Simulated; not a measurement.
Start of a relaxation of CdS0.75Se0.25 (wurtzite type, (0001) cell of 16 atoms) strained to CdS (held in plane at the lattice of CdS; the alloy is one fixed pattern in a 16-atom cell, repeated, and so ordered):

```
CELL_PARAMETERS angstrom
      8.39258     0.00000     0.00000
     -4.19629     7.26819     0.00000
      0.00000     0.00000     6.95996
ATOMIC_POSITIONS crystal
  Cd 0.16667 0.33333 0.00000
  Cd 0.16667 0.83333 0.00000
  Cd 0.66667 0.33333 0.00000
  Cd 0.66667 0.83333 0.00000
  S  0.16667 0.33333 0.37600
  S  0.16667 0.83333 0.37600
  S  0.66667 0.33333 0.37600
  Se 0.66667 0.83333 0.37600
  Cd 0.33333 0.16667 0.50000
  Cd 0.33333 0.66667 0.50000
  Cd 0.83333 0.16667 0.50000
  Cd 0.83333 0.66667 0.50000
  Se 0.33333 0.16667 0.87600
  S  0.33333 0.66667 0.87600
  S  0.83333 0.16667 0.87600
  S  0.83333 0.66667 0.87600
```

Computed with PBE (plane waves to 420 eV, PAW). No spin–orbit coupling. Its k-point mesh 4×4×5, Fermi–Dirac width 0.01 eV.

Held fixed: cell quantities a, b, angles; free forces relaxed under 0.015 eV/Å.

### Question
What does it relax into, and how much energy is released?

### Answer
The energy falls by 0.173 eV, and the end has space group P6_3mc, which the start had and the run cannot lower.

```
CELL_PARAMETERS angstrom
      8.39258     0.00000     0.00000
     -4.19629     7.26819     0.00000
      0.00000     0.00000     6.97307
ATOMIC_POSITIONS crystal
  Cd 0.16260 0.33740 0.00641
  Cd 0.16260 0.82520 0.00641
  Cd 0.67480 0.33740 0.00641
  Cd 0.66667 0.83333 0.98855
  S  0.16563 0.33437 0.37459
  S  0.16563 0.83126 0.37459
  S  0.66874 0.33437 0.37459
  Se 0.66667 0.83333 0.37244
  Cd 0.33333 0.16667 0.48855
  Cd 0.32520 0.66260 0.50641
  Cd 0.83740 0.17480 0.50641
  Cd 0.83740 0.66260 0.50641
  Se 0.33333 0.16667 0.87244
  S  0.33126 0.66563 0.87459
  S  0.83437 0.16874 0.87459
  S  0.83437 0.66563 0.87459
```
